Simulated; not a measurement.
Formation energy of the localised charge states of S on the O site in metastable polar orthorhombic ZrO2 (start: the O(1) site; 96-site cell, 2×2×2 shifted sampling) against the Fermi level, Zr-rich (Δμ(O) = -5.09 eV, Δμ(S) = -2.36 eV, bounded by ZrS2 (P-3m1); only phases computed here count, gases as isolated molecules at 0 K). Level of theory: PBE, PAW (plane waves to 420 eV).

Charges with a result: +1, 0, −1. Others weren't obtained, and one of them could lie lower, also by skipping a charge.

Details: 96-site cell; 2×2×2 shifted k-points; charged states image-corrected; energies good to tenths of an eV; flagged in the runs: a doubtful potential alignment, a host whose relaxation on this sampling wasn't shown to rest.

Left out: charge −1 (carrier in host band states).

```tsv
E_F − E_VBM (eV)	q = +1	q = 0
0.00	1.27	1.94
0.42	1.70	1.94
0.85	2.12	1.94
1.27	2.55	1.94
1.70	2.97	1.94
2.12	3.40	1.94
2.55	3.82	1.94
2.98	4.25	1.94
3.40	4.67	1.94
```

Crossings of the lowest lines: (+1/0) at 0.66 eV.
